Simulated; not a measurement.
Cell and atoms of liquid or glassy (it is in mid-quench) IGZO (In₁₈Ga₁₈Zn₁₈O₇₂): The frame is taken from the quench, at a set temperature of 1667 K (mean kinetic temperature of the ramp that ends there 1794 K), run with the CHGNet potential and a short-range wall. O atoms were pushed apart under 1.9 Å during the dynamics, to hinder bonds among them. The volume is set by the preparation, not predicted. It is a model cell: composition and starting density were chosen by hand, and all elements were melted together. Levels lie close to the Fermi energy in this frame, and no moments were tried. The stretch lasted under a few ps.

```xyz
126
Lattice="11.6008 0.0000 0.0000 0.0000 11.6008 0.0000 0.0000 0.0000 11.6008" Properties=species:S:1:pos:R:3 pbc="T T T"
In     4.6759     3.1907     6.2117
In     1.1129    11.4690    10.9798
In     7.3614     2.0705     1.9136
In     2.7257     0.9352     4.1986
In     0.4150    11.2397     2.3455
In     5.8787     6.2345     2.1827
In     5.7054     9.2069     7.5762
In     0.1043     0.2520     6.0853
In    10.9990     1.7318     8.8739
In     5.6250     2.0569    11.1319
In     5.4804    10.4524    10.5148
In     8.8768     9.9955     2.1982
In     1.7355     3.1684     1.1442
In     1.1394     9.1526     8.2864
In     9.7597     4.6787     6.4716
In     4.2251     3.5488     2.7450
In     9.8236     4.4786     9.8299
In     2.8654     8.6921     1.2656
Ga     3.8732     0.0997     1.3371
Ga     9.8976    10.7800     8.4413
Ga     5.3928    11.2342     4.8156
Ga     0.4218     5.8120     1.2954
Ga     6.0691     8.6682     1.1155
Ga     7.0354     8.5244     4.4282
Ga     8.4922     0.8839    10.4902
Ga    10.3353     6.8054     3.9923
Ga    10.1324     1.8245     3.7483
Ga     9.5496     8.6828     6.3901
Ga    10.6976     9.3514    11.0907
Ga     1.3777     3.3937     6.6627
Ga     0.2518     8.9940     4.7874
Ga     2.5357     2.9342     9.4478
Ga     1.4441     6.8423    10.5677
Ga     7.1299     5.3165    10.6697
Ga     8.1573    11.4377     4.9705
Ga     3.6444     9.2248     4.3840
Zn     2.3052     6.3205     3.5603
Zn     9.2555     4.9479     1.6343
Zn     0.1927     3.6757     3.6954
Zn     6.4009     4.2438     8.3479
Zn     8.0537     7.9432     9.8420
Zn     7.4070     6.5778     7.2648
Zn     8.6668     6.9913     0.5892
Zn     7.5108     2.7473     5.6203
Zn    10.1523     1.9377     1.0357
Zn     3.8918     5.1216    11.1775
Zn     3.0387     0.4359     7.9189
Zn     3.5038     6.0804     8.0126
Zn     4.4814     6.5563     5.2159
Zn     4.5770     7.6478    10.1373
Zn     1.9870     6.0517     5.9148
Zn     6.7707     0.5993     8.0014
Zn    10.7883     7.1790     8.2987
Zn     7.4549     4.9602     4.6757
O     10.0380     8.6464     4.4209
O      7.1473     3.5866    10.2182
O      3.5658     1.9984     8.4636
O      6.6334     0.4266    10.0687
O      2.4190    10.5559     9.5221
O      9.8947     0.5631     2.5112
O      2.2657     4.4210     8.1635
O      0.4861     7.2579     4.0454
O      5.4260     9.0591     5.0780
O      9.9323     6.7088     6.5905
O      9.8063     3.3200     4.8534
O      3.5051    11.0956     5.6802
O      7.7153     4.5900     6.9100
O      8.4441     0.7291     0.7197
O      0.5775     1.6678     3.7868
O      4.3608    10.8094     3.0051
O      9.1160     5.6477     4.2461
O      9.9347     2.3346    10.6824
O      5.3166     2.0778     1.5212
O     10.5293     6.6274     1.9998
O     10.6482     9.7730     1.5016
O     11.4536    10.6908     4.4193
O      8.0047     1.3315     3.9919
O      8.9083     5.2797    11.4650
O      4.9862     1.5947     4.4263
O      0.0166    11.3745     8.2353
O      3.5185     3.4192    11.1190
O      2.6689     2.3749     5.8050
O     11.4859     4.2104     0.2402
O      2.3231    10.6585     1.1828
O      2.9831     1.7611     2.2786
O      6.9656     9.3855     9.1789
O      7.4090    10.2970     3.7340
O      8.3359     6.3246     9.0084
O      3.1232     4.8082     4.4422
O      5.4231     5.7563    10.0048
O      0.6475     1.2701     0.8335
O      1.1831     4.6683     2.6223
O      4.8082     5.2594     6.7020
O      1.1878     7.2522     7.5386
O      4.4022     7.8102     2.4801
O      4.1622     5.0801     1.4485
O      9.2806     3.1745     2.1595
O      4.5345     8.9242    11.5224
O      8.5255     0.3307     8.6872
O      1.9768     6.8837     0.7787
O      0.1722     1.9891     6.8664
O      6.6855    11.0668     6.0854
O      6.0863     3.6184     4.0793
O      0.4687     8.5382    10.1800
O      9.9707     3.4580     8.2195
O      3.0437     7.7244     5.4929
O      6.4063     2.3927     7.2429
O      6.6611     7.2194     0.0642
O      4.3872     7.8542     7.9040
O      2.9268     6.8846     9.7006
O      6.3671     6.8233     4.3355
O     11.3025     6.1069     9.9121
O      7.7466     8.0578     2.2469
O      9.8361     8.9924     8.2124
O      9.4187    10.7488     6.2262
O      7.2483     4.7888     2.2758
O      5.1208    11.1407     8.0412
O      7.8035     8.2898     6.3778
O      9.0301     8.5918    11.3577
O     10.5549    11.2444    10.6152
O      2.0981     9.2545     3.3546
O      1.0310     9.6552     6.3100
O      3.9099     0.4339    11.0972
O      0.5167     4.5762     5.7770
O      1.1035     1.9873    10.0628
O      6.7445    10.2996     0.5405
```

Level of theory: PBE, scalar-relativistic without spin-orbit coupling (plane waves to 420 eV, PAW). Sampling: the zone centre alone; Fermi-Dirac width 0.1 eV; no spin polarisation. One k-point is coarse where levels lie close to the Fermi energy, as here: forces can move by some tenths of an eV/Å on a denser mesh.

Task: What static pressure (without the ions' kinetic part) does the frame have on this sampling and cutoff?

Result: 5.67 GPa

Task: Give the DFT forces beside those of the CHGNet potential, and the mean absolute difference of the components.

Result: 
```
atom     Fx     Fy     Fz  Fx CHGNet  Fy CHGNet  Fz CHGNet
----  -----  -----  -----  ---------  ---------  ---------
In1   -1.42  -1.25  -1.12      -1.27      -1.21      -1.34
In2    1.98   1.06  -2.10       1.84       0.86      -1.85
In3    1.00   0.74   2.50       0.95       0.92       2.05
In4    1.19   0.09   1.52       1.30      -0.14       1.41
In5   -0.68   0.15   0.91      -0.58       0.08       1.10
In6   -0.32   0.30   0.71      -0.32       0.20       0.62
In7    1.28   1.93  -2.40       1.18       1.74      -2.36
In8    0.01  -3.56  -1.12      -0.02      -3.25      -1.11
In9    0.48   0.97   0.79       0.58       0.91       0.64
In10  -1.64  -0.26  -2.86      -1.45      -0.26      -2.49
In11  -0.48   0.97  -2.13      -0.22       1.24      -2.22
In12  -2.91   0.35  -0.21      -2.76       0.49      -0.28
In13  -1.33  -1.67  -2.33      -1.12      -1.29      -2.22
In14   2.40   1.77   0.07       2.31       1.40      -0.30
In15   2.30  -0.67  -0.67       2.11      -0.37      -0.79
In16   1.29  -1.08   2.37       1.18      -1.00       2.47
In17   1.59   1.00   2.70       1.73       0.96       2.26
In18   0.15   0.08   1.96       0.00       0.41       2.31
Ga19   0.47   1.18   1.17       0.24       1.11       1.32
Ga20  -0.91  -0.29  -0.43      -0.98      -0.24      -0.37
Ga21  -1.93   0.97  -0.50      -2.09       1.02      -0.29
Ga22  -1.33  -0.93  -0.41      -1.02      -1.21      -0.69
Ga23   1.35   1.38   0.73       1.44       1.33       0.98
Ga24   1.09  -0.34  -0.19       0.89      -0.28      -0.12
Ga25   0.50   0.09   0.44       0.35      -0.08       0.59
Ga26   0.46   1.33  -1.12      -0.03       1.18      -0.86
Ga27  -1.67   1.04   0.75      -1.27       0.89       0.71
Ga28  -0.11   0.52  -1.53       0.10       0.59      -1.55
Ga29  -1.69   0.49   1.75      -1.46       0.60       1.53
Ga30   2.14  -1.64   1.66       2.12      -1.50       1.71
Ga31   2.86  -1.26  -0.88       2.51      -1.09      -0.99
Ga32  -1.01   1.92   1.43      -0.66       1.59       0.98
Ga33  -4.27  -0.05  -1.25      -3.78      -0.04      -1.42
Ga34  -0.59   2.38   0.47      -0.41       2.46       0.59
Ga35   0.62  -1.43   2.15       0.46      -1.23       2.08
Ga36  -0.75   0.14   0.16      -0.76       0.20       0.14
Zn37  -0.56   0.56  -0.68      -0.81       0.37      -0.32
Zn38   0.05  -0.68   2.90      -0.13      -0.12       2.67
Zn39  -0.86  -0.59   3.30      -1.32      -0.97       3.43
Zn40  -0.04  -0.92  -0.05      -0.07      -1.14      -0.08
Zn41  -0.60   2.05  -0.33      -0.53       2.02      -0.34
Zn42   0.84   0.16  -0.45       0.84       0.19      -0.55
Zn43   0.26   1.98   2.05       0.23       1.49       2.19
Zn44  -0.15  -1.19  -0.64      -0.15      -1.08      -0.93
Zn45   1.56  -0.60  -2.10       1.36      -0.59      -1.82
Zn46   1.31   3.02  -0.70       1.54       3.27      -0.88
Zn47   0.96  -3.88  -0.21       0.71      -3.82      -0.28
Zn48  -0.09  -0.10  -0.16      -0.21       0.07      -0.28
Zn49   2.02  -0.56  -0.10       1.86      -0.35       0.08
Zn50   1.29  -0.41  -1.47       1.37      -0.29      -1.78
Zn51  -2.13   0.70   1.19      -1.87       0.73       0.84
Zn52  -1.48  -0.35  -0.78      -1.43      -0.56      -0.70
Zn53   0.98  -1.58   0.57       1.07      -1.40       0.28
Zn54  -1.37   1.36  -1.77      -1.52       0.94      -1.75
O55   -1.86  -0.65   1.05      -1.76      -0.80       1.04
O56   -1.12  -1.92  -0.64      -0.98      -1.78      -0.85
O57    3.01   0.96  -1.20       2.66       1.38      -1.11
O58    0.32   3.93   0.88       0.34       3.89       0.99
O59   -1.00  -0.16  -1.41      -1.04      -0.18      -1.31
O60    1.54  -1.79   0.54       1.66      -1.19       0.55
O61   -0.53  -1.07  -0.20      -0.42      -1.01      -0.07
O62    2.10  -1.04   0.61       2.39      -1.20       0.64
O63   -2.20   1.64   0.52      -2.00       1.54       0.30
O64    0.60   1.07   0.59       0.61       1.20       0.53
O65    0.23  -1.73  -0.05       0.32      -1.94      -0.26
O66   -0.10  -0.11  -1.31       0.09      -0.31      -1.17
O67   -0.66   0.94  -1.29      -0.92       1.18      -1.18
O68   -1.04   0.46  -0.53      -1.00       0.29      -0.74
O69   -0.73   0.47   0.32      -0.83       0.54       0.16
O70    0.40   0.69   0.17       0.68       0.48       0.17
O71   -0.66  -1.16   0.42      -0.02      -0.67       0.53
O72   -1.44  -0.62  -1.04      -1.71      -0.68      -1.08
O73    1.31  -0.16   0.45       1.04      -0.33       0.23
O74   -0.86  -0.72  -0.56      -0.78      -0.78      -0.75
O75    3.51  -0.51  -1.78       3.19      -0.65      -1.74
O76    0.31   2.93  -2.44       0.38       2.73      -2.45
O77    0.06   2.02   1.02      -0.01       2.03       1.00
O78   -1.52  -0.05  -1.34      -1.76       0.21      -1.35
O79   -0.69  -0.77   0.83      -0.53      -0.89       0.78
O80   -0.09  -0.18  -0.57      -0.18      -0.47      -0.44
O81   -1.85  -3.35  -0.93      -1.77      -3.78      -0.67
O82    0.79   0.18   0.13       0.68       0.23       0.18
O83    1.91   1.14   1.43       1.75       1.31       1.66
O84   -2.11   0.31  -0.97      -1.82       0.53      -1.03
O85   -0.23   0.52  -0.24      -0.28       0.50      -0.38
O86   -0.28  -0.68   0.89      -0.42      -0.65       0.62
O87    0.72  -1.01  -0.86       0.56      -0.80      -0.76
O88   -0.82  -1.61   0.30      -0.82      -1.67       0.77
O89    1.18   0.67  -0.40       1.03       1.12      -0.12
O90   -0.41  -0.81  -0.67      -0.33      -0.92      -0.64
O91   -0.86  -0.11   1.67      -0.73      -0.26       1.75
O92    1.30   1.47  -1.44       1.38       1.88      -1.79
O93    0.54  -0.69   0.95       0.66      -0.76       0.99
O94   -0.38  -1.21  -0.05      -0.58      -1.14       0.13
O95    0.86   0.34  -0.49       0.75       0.43      -0.53
O96    0.41   1.00   0.74       0.37       0.79       0.52
O97    0.24  -1.27   0.87       0.30      -1.50       0.93
O98   -1.28  -0.67   0.37      -1.28      -0.92       0.45
O99    2.32   0.72  -0.07       2.65       0.52       0.00
O100  -1.39  -0.84  -0.14      -1.77      -0.91      -0.38
O101  -0.10   1.93   1.19      -0.06       1.85       1.09
O102   0.94   1.36   0.56       0.81       1.35       0.42
O103   0.13   0.36   1.15       0.06       0.27       1.73
O104   0.28   0.27   1.35      -0.07       0.25       1.50
O105   0.17  -0.24  -2.31       0.07      -0.46      -2.03
O106  -0.19  -0.78  -0.96      -0.17      -1.06      -1.28
O107  -0.16   0.50  -0.31      -0.26       0.65      -0.13
O108  -0.03  -1.68  -0.13      -0.15      -1.65      -0.19
O109  -0.49  -1.44   1.35      -0.32      -1.46       1.50
O110   0.60  -1.27   0.41       0.17      -1.26       1.00
O111  -0.82  -2.57   0.14      -0.64      -2.33       0.13
O112   0.50   0.19  -0.21       0.75       0.19       0.03
O113  -0.68   0.64   0.72      -0.87       0.42       0.68
O114   0.78  -0.95   0.77       0.84      -0.73       0.81
O115   0.87   0.62   0.17       0.78       0.39       0.36
O116   0.53  -0.44  -1.03       0.85      -0.44      -1.15
O117  -1.43  -0.20   1.10      -1.18       0.06       1.18
O118  -3.04  -0.40  -1.02      -3.09      -0.43      -0.91
O119   1.39   1.16  -1.02       1.69       1.01      -1.07
O120  -0.34  -1.75  -0.59      -0.45      -1.73      -0.67
O121  -0.55  -0.23  -0.09      -0.58      -0.19      -0.27
O122  -0.44   0.79   0.45      -0.47       1.01       0.61
O123   1.83   0.36   1.21       1.83       0.36       1.16
O124  -1.44   2.74  -1.95      -1.44       2.46      -1.99
O125   0.20  -0.01  -0.59       0.29      -0.07      -0.54
O126  -0.15  -0.91   1.93      -0.17      -0.78       1.90
```
(forces in eV/Å)
Mean absolute difference 0.157 eV/Å against an r.m.s. DFT component of 1.27 eV/Å.
